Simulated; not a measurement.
We consider MgSe (F-43m, No. 216, 2 atoms in the cell; start mp-13031; a measured phase of this formula has another space group), described by PBEsol (PAW).

Run with plane-wave cutoff 520 eV, 10×10×10 k mesh, Fermi–Dirac smearing 0.01 eV, scalar-relativistic PAW data made under PBE.

Cell (relaxed at this level):

Space group F-43m (No. 216); a = b = c = 5.9371 Å, α = β = γ = 90.00°

```json
[
 {"atom": "Mg", "site": "4a", "symmetry": "-43m", "x": "0.0000", "y": "0.0000", "z": "0.0000"},
 {"atom": "Se", "site": "4c", "symmetry": "-43m", "x": "0.2500", "y": "0.2500", "z": "0.2500"}
]
```
(The calculation used a cell of 2 atoms; values per cell refer to that cell.)

Predict the band gap and bulk modulus B0.


- band gap = 2.52 eV (on the SCF k mesh)
- bulk modulus B0 = 47.6 GPa

Note: the relaxation could not lower the start's symmetry, so the cell can be a saddle point above a distorted one; the bulk modulus is −V dP/dV from two relaxed cells at ±2 % in volume.

Spin–orbit coupling is not included.

Computed values are for the static lattice.

The result took about 20 core-seconds (a rough figure).

A start named mp-… is a Materials Project structure, which need not be a measured phase.
